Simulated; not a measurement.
We consider CdI2 (P3m1, No. 156, 9 atoms in the cell; start mp-570437; another space group than a measured phase of this formula), described by PBE (PAW).

Settings: plane-wave cutoff 500 eV, 12×12×2 k mesh (along the axes of the cell as run), Fermi–Dirac smearing 0.05 eV, scalar-relativistic PAW data made under PBE.

Cell (relaxed at this level):

CdI₂ has the trigonal space group P3m1 (No. 156), Pearson symbol hP9. Lattice parameters: a = 4.330 Å, b = 4.330 Å, c = 23.223 Å, α = 90.00°, β = 90.00°, γ = 120.00°. Cd1 on 1a sees 6 I at 3.033 Å (octahedral). Cd2 on 1b sees 6 I at 3.033 Å (octahedral). Cd3 on 1b sees 6 I at 3.033 Å (octahedral). I1 on 1a sees 3 Cd at 3.033 Å (trigonal pyramidal). I2 on 1c is surrounded by 3 Cd at 3.033 Å (trigonal pyramidal). I3 on 1c has 3 Cd at 3.033 Å (trigonal pyramidal). I4 on 1a sees 3 Cd at 3.033 Å (trigonal pyramidal). I5 on 1b sees 3 Cd at 3.033 Å (trigonal pyramidal). 1 further independent sites are not listed. (Neighbours: up to the widest gap in distance over summed covalent radii, below 1.35, at either atom; cation-cation and far metal-metal contacts left out.)

### Question
Estimate the band gap that the calculation returns.

### Answer

band gap: 2.41 eV (on the SCF k mesh)

Note: the relaxation could not lower the start's symmetry, so the cell can be a saddle point above a distorted one; the cell has widely spaced layers and the level no dispersion term, so their spacing and the moduli can rest on weak binding.

Spin–orbit coupling is not included; with these elements it can move the gap by several tenths of an eV or more.

The computed numbers hold no vibrational or temperature effects.

It cost very roughly 20 core-minutes of CPU time.

A start named mp-… is a Materials Project structure, which need not be a measured phase.

The program is a quantum-chemistry and plane-wave code.
